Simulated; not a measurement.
# SiC: tensor shear ε_xy = +0.91 %

Consider SiC (space group P6_3mc, No. 186; a = 3.078 Å, c = 10.077 Å). Axes: x lies along a and z along c of the hexagonal cell.

It is then changed as follows: a pure shear with ε_xy = ε_yx = 0.0091, atoms relaxed at fixed cell.

The values are results of r2SCAN (plane waves to 500 eV, PAW, spin-orbit coupling left out), earlier PAW set, not measurements. Γ-centred 12×12×4 mesh, Fermi–Dirac width 0.05 eV.

- Volume per atom: 10.33 Å³ (base 10.33 Å³)
- Space group: P2_1 (No. 4) (base P6_3mc (No. 186))
- Shortest interatomic distance: 187.7 pm (base 188.3 pm)
- Energy relative to the base (free energy F): +2.2 meV/atom
- Pressure (mean of the normal stresses, compression positive): 0.02 GPa (base 0.00 GPa)
- Band gap: 2.45 eV (base 2.60 eV)
- Gap character: indirect, Γ → A
- Smallest direct gap: 3.70 eV (base 3.78 eV)
- Valence-band top at Γ (three highest levels, from the VBM): 0.00, -0.13, -0.16 eV (base 0.00, 0.00, -0.05 eV)
- Valley order (the lowest conduction-band minima on the path, energy above the VBM, named in the base's zone): M (1/2, 1/2, 0) 2.45 eV; M (0, 1/2, 0) 2.52 eV; M (1/2, 0, 0) 2.58 eV (base M (1/2, 0, 0) 2.60 eV; H (1/3, 1/3, 1/2) 3.67 eV)
- Stress (xx, yy, zz, yz, xz, xy; compression positive): (-0.02, 0.11, -0.03, 0.00, 0.00, -3.79) GPa

Final structure:

```
SiC
1.0
    3.07776     0.02801     0.00000
   -1.51462     2.65141     0.00000
    0.00000     0.00000    10.07734
Si C
4 4
Direct
  0.00215   0.99991   0.00030
  0.99785   0.00009   0.50030
  0.66406   0.33345   0.75024
  0.33594   0.66655   0.25024
  0.00000   0.00003   0.81288
  0.00000   0.99997   0.31288
  0.66180   0.33351   0.56222
  0.33820   0.66649   0.06222
```

Cost of the whole job for the changed cell (relaxation, final SCF and bands): about 9 core-minutes (a rough figure).

The cells carry an imposed strain or load. Stability against distortions was not tested. Labels are those of the standard path for the cell's own space group.

The program is an electronic-structure code.
